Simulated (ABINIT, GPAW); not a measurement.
A GPAW input for a self-consistent single point of TiN₂ (I4/mcm, 6 atoms in the cell) (DFT PBEsol, plane waves, GPAW PAW datasets PBEsol (made by gpaw-setup)):

```python
from ase import Atoms
from ase.units import GPa
from gpaw import GPAW

atoms = Atoms(['Ti', 'Ti', 'N', 'N', 'N', 'N'],
              cell=[[-2.130574, 2.130574, 2.608667],
                    [2.130574, -2.130574, 2.608667],
                    [2.130574, 2.130574, -2.608667]],
              scaled_positions=[[0.250000, 0.250000, 0.000000],
                                [0.750000, 0.750000, 0.000000],
                                [0.112520, 0.387480, 0.500000],
                                [0.887480, 0.612520, 0.500000],
                                [0.387480, 0.887480, 0.274960],
                                [0.612520, 0.112520, 0.725040]],
              pbc=True)

calc = GPAW(mode={'name': 'pw', 'ecut': 900},
            xc='PBEsol',
            kpts=(9, 9, 9),
            occupations={'name': 'fermi-dirac', 'width': 0.1},
            nbands=-12,
            convergence={'density': 1e-05},
            symmetry={'symmorphic': False, 'tolerance': 0.0005},
            maxiter=100)

atoms.calc = calc

energy = atoms.get_potential_energy()
print('Energy (eV):', round(energy, 6))
forces = atoms.get_forces()
print('Forces (eV/Ang):')
print(forces.round(5))
stress = atoms.get_stress()
print('Stress (GPa, Voigt):', (stress / GPa).round(4))
```

Question: Write the same calculation as an input for ABINIT.

Answer: This is the input that was run; spellings and numerical settings could be chosen otherwise.

```
# TiN2, JTH v2.0 PBE PAW
pp_dirpath "./"
pseudos "Ti.GGA_PBE-JTH.xml, N.GGA_PBE-JTH.xml"
acell 7.5314144251 7.5314144251 7.5314144251
rprim
        -0.5345876778    0.5345876778    0.6545471942
         0.5345876778   -0.5345876778    0.6545471942
         0.5345876778    0.5345876778   -0.6545471942
natom 6
ntypat 2
znucl 22 7
typat 1 1 2 2 2 2
xcart
         0.0000000000    0.0000000000    1.3043335000
         0.0000000000    0.0000000000    3.9130005000
         1.6511096270    0.4794643730    0.0000000000
         0.4794643730    1.6511096270    2.6086670000
         1.6511096270   -0.4794643730    2.6086670000
         0.4794643730    2.6100383730    0.0000000000
      Angstrom
ecut 60 Ry
pawecutdg 120 Ry
pawxcdev 0
ixc -116133
occopt 3
tsmear 0.00367493
nband 29
kptopt 1
ngkpt 9 9 9
nshiftk 1
shiftk 0 0 0
nstep 100
tolvrs 1.0e-10
prtwf 0
prtden 0
prtvol 1
enunit 2
```

Basis settings and potentials, where a program has them, do not carry over. This input uses DFT, PBEsol, plane waves, PAW (JTH v2.0 PBE PAW, files made for PBE).

The starting cell comes from a database of computed structures (which also holds hypothetical and non-ambient phases and stackings), without a prior relaxation at this level. For this run, on top of that: lattice scaled by 0.98.
